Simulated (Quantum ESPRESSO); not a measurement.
Output of a Quantum ESPRESSO run (abridged):

```
     Message from routine setup:
     using ibrav=0 with symmetry is DISCOURAGED, use correct ibrav instead
     G-vector sticks info
     --------------------
     sticks:   dense  smooth     PW     G-vecs:    dense   smooth      PW
     Sum         769     385    121                57181    20189    3547

     bravais-lattice index     =            0
     lattice parameter (alat)  =       5.9713  a.u.
     unit-cell volume          =     593.2688 (a.u.)^3
     number of atoms/cell      =            4
     number of atomic types    =            1
     number of electrons       =        48.00
     number of Kohn-Sham states=           29
     kinetic-energy cutoff     =      40.0000  Ry
     charge density cutoff     =     320.0000  Ry
     scf convergence threshold =      1.0E-10
     mixing beta               =       0.7000
     number of iterations used =            8  plain     mixing
     Exchange-correlation= SLA  PW   PBE  PBE
                           (   1   4   3   4   0   0   0)

     crystal axes: (cart. coord. in units of alat)
               a(1) = (   1.000000   0.000000   0.000000 )
               a(2) = (  -0.500000   0.866025   0.000000 )
               a(3) = (   0.000000   0.000000   3.217507 )

     reciprocal axes: (cart. coord. in units 2 pi/alat)
               b(1) = (  1.000000  0.577350 -0.000000 )
               b(2) = (  0.000000  1.154701  0.000000 )
               b(3) = (  0.000000 -0.000000  0.310800 )

     ./zr_pbe_v1.uspp.F.UPF
     Pseudo is Ultrasoft + core correction, Zval = 12.0
     Using radial grid of  887 points,  6 beta functions with:
     Q(r) pseudized with  6 coefficients,  rinner =    1.200   1.200   1.200
                                                       1.200   1.200

     atomic species   valence    mass     pseudopotential
     Zr               12.00    91.22400     Zr( 1.00)

     24 Sym. Ops., with inversion, found (12 have fractional translation)

   Cartesian axes

     site n.     atom                  positions (alat units)
         1        Zr     tau(   1) = (   0.0000000   0.0000000   0.0000000  )
         2        Zr     tau(   2) = (   0.0000000   0.0000000   1.6087533  )
         3        Zr     tau(   3) = (  -0.0000000   0.5773503   0.8043767  )
         4        Zr     tau(   4) = (   0.5000000   0.2886751   2.4131300  )

     number of k points=    57  Marzari-Vanderbilt smearing, width (Ry)=  0.0037
                       cart. coord. in units 2pi/alat
        k(    1) = (   0.0000000   0.0000000   0.0000000), wk =   0.0034722
        k(    2) = (   0.0000000   0.0000000   0.0776999), wk =   0.0069444
        k(    3) = (   0.0000000   0.0000000  -0.1553998), wk =   0.0034722
   [... 54 lines left out ...]

     Dense  grid:    57181 G-vectors     FFT dimensions: (  36,  36, 120)

     Smooth grid:    20189 G-vectors     FFT dimensions: (  25,  25,  80)

     Initial potential from superposition of free atoms

     starting charge      47.9914, renormalised to      48.0000

     negative rho (up, down):  2.484E-01 0.000E+00

     Self-consistent Calculation

     iteration #  1     ecut=    40.00 Ry     beta= 0.70
     Davidson diagonalization with overlap
     ethr =  1.00E-02,  avg # of iterations =  2.0

     Threshold (ethr) on eigenvalues was too large:
     Diagonalizing with lowered threshold

     Davidson diagonalization with overlap
     ethr =  1.08E-04,  avg # of iterations =  2.2

     negative rho (up, down):  2.505E-01 0.000E+00

     total energy              =    -396.57569716 Ry
     estimated scf accuracy    <       0.06220865 Ry

     iteration #  2     ecut=    40.00 Ry     beta= 0.70
     Davidson diagonalization with overlap
     ethr =  1.30E-04,  avg # of iterations =  3.5

     negative rho (up, down):  2.516E-01 0.000E+00

     total energy              =    -396.55431617 Ry
     estimated scf accuracy    <       0.10597319 Ry

     iteration #  3     ecut=    40.00 Ry     beta= 0.70
     Davidson diagonalization with overlap
     ethr =  1.30E-04,  avg # of iterations =  5.1

     negative rho (up, down):  2.530E-01 0.000E+00

     total energy              =    -396.56913127 Ry
     estimated scf accuracy    <       0.22731618 Ry

   [... 8 blocks of this kind left out ...]

     iteration # 12     ecut=    40.00 Ry     beta= 0.70
     Davidson diagonalization with overlap
     ethr =  1.66E-12,  avg # of iterations =  1.9

     negative rho (up, down):  2.534E-01 0.000E+00

     total energy              =    -396.59000030 Ry
     estimated scf accuracy    <          2.9E-10 Ry

     iteration # 13     ecut=    40.00 Ry     beta= 0.70
     Davidson diagonalization with overlap
     ethr =  5.97E-13,  avg # of iterations =  3.2

     negative rho (up, down):  2.534E-01 0.000E+00

     End of self-consistent calculation

          k = 0.0000 0.0000 0.0000 (  2487 PWs)   bands (ev):

   -33.6025 -33.5384 -33.4664 -33.4003 -12.2087 -11.6513 -11.6253 -11.2067
   -11.2067 -11.1624 -11.1624 -11.0666 -11.0666 -11.0224 -11.0209 -11.0209
     9.3810  11.0937  11.1750  11.9386  15.0701  15.1300  15.7638  15.7638
    15.9001  15.9001  16.1140  16.5313  16.5314

          k = 0.0000 0.0000 0.0777 (  2493 PWs)   bands (ev):

   -33.5960 -33.5533 -33.4512 -33.4071 -12.1666 -11.8616 -11.4083 -11.2016
   -11.2016 -11.1711 -11.1711 -11.0712 -11.0576 -11.0576 -11.0261 -11.0261
     9.5187  10.4918  11.6422  11.9366  15.1851  15.3306  15.8164  15.8165
    15.9529  15.9538  15.9916  16.2014  16.4203

   [... 55 blocks of this kind left out ...]

     the Fermi energy is    15.0506 ev

!    total energy              =    -396.59000030 Ry
     estimated scf accuracy    <          1.6E-11 Ry
     smearing contrib. (-TS)   =      -0.00004070 Ry
     internal energy E=F+TS    =    -396.58995960 Ry

     The total energy is F=E-TS. E is the sum of the following terms:
     one-electron contribution =     -63.11807850 Ry
     hartree contribution      =      52.09986877 Ry
     xc contribution           =     -71.29788708 Ry
     ewald contribution        =    -314.27386280 Ry

     convergence has been achieved in  13 iterations

     negative rho (up, down):  2.534E-01 0.000E+00

     Forces acting on atoms (cartesian axes, Ry/au):

     atom    1 type  1   force =    -0.00000000   -0.00000000    0.00000000
   [... zero for the other atoms too ...]

     Total force =     0.000000     Total SCF correction =     0.000000

     negative rho (up, down):  2.534E-01 0.000E+00
          total   stress  (Ry/bohr**3)                   (kbar)     P=       61.87
   0.00039025   0.00000000   0.00000000           57.41        0.00        0.00
   0.00000000   0.00039025   0.00000000            0.00       57.41        0.00
   0.00000000  -0.00000000   0.00048125            0.00       -0.00       70.79

   JOB DONE.
```

Write an input that gives this output.

Other spellings and defaults could give the same log, and not every line can be read from it. The input that was run (DFT, PBE, plane waves, GBRV 1.5 ultrasoft (PBE) pseudopotentials):

```fortran
&control
  calculation = 'scf'
  prefix = 'zr'
  outdir = './out'
  pseudo_dir = './'
  tprnfor = .true.
  tstress = .true.
/
&system
  ibrav = 0
  nat = 4
  ntyp = 1
  ecutwfc = 40
  ecutrho = 320
  occupations = 'smearing'
  smearing = 'marzari-vanderbilt'
  degauss = 0.0036749
/
&electrons
  conv_thr = 1.0d-10
/
ATOMIC_SPECIES
Zr    91.2240  zr_pbe_v1.uspp.F.UPF
CELL_PARAMETERS angstrom
   3.159863213     0.000000000     0.000000000
  -1.579931607     2.736521815     0.000000000
   0.000000000     0.000000000    10.166881000
ATOMIC_POSITIONS crystal
Zr    0.000000000    0.000000000    0.000000000
Zr    0.000000000    0.000000000    0.500000000
Zr    0.333333333    0.666666667    0.250000000
Zr    0.666666667    0.333333333    0.750000000
K_POINTS automatic
12 12 4  0 0 0
```

The starting cell was generated: these elements placed on a structure prototype, without a prior relaxation; it need not be a known phase or ordering of this composition. Its lattice was rescaled by a random factor within 2.5 % of one. With a pressure of about 6 GPa the cell is away from its equilibrium volume at this level.
